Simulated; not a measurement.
System: LaScHO2 (model structure, started from the SrVO2H type, P4/mmm, No. 123, 5 atoms in the cell). Method: r²SCAN (plane waves, PAW).

Run with plane-wave cutoff 560 eV, 14×14×14 k mesh, Fermi–Dirac smearing 0.05 eV, scalar-relativistic PAW data made under PBE.

Cell (relaxed at this level):

```
LaScHO2
1.0
    4.13496     0.00000     0.00000
    0.00000     4.13496     0.00000
    0.00000     0.00000     3.74574
La Sc O H
1 1 2 1
Direct
  0.50000   0.50000   0.50000
  0.00000   0.00000   0.00000
  0.50000   0.00000   0.00000
  0.00000   0.50000   0.00000
  0.00000   0.00000   0.50000
```

Q: Predict the bulk modulus.

A: 
- bulk modulus: 131 GPa

The run finds no gap. It was made without spin polarisation; magnetic states, which the odd electron count allows, were not tried.

Note: the bulk modulus is −V dP/dV from two relaxed cells at ±2 % in volume; the relaxation could raise the start's symmetry but not lower it, so the cell can be a saddle point.

Spin–orbit coupling is not included.

The computed numbers hold no vibrational or temperature effects.

Relaxing the cell shown cost roughly 5 core-minutes of CPU time; the two cells at ±2 % in volume come on top.

A model structure was made by putting elements into a prototype or built by hand; it is no filed structure, need not be a known phase, and can be a saddle point held by its symmetry.

The program is a quantum-chemistry and plane-wave code.
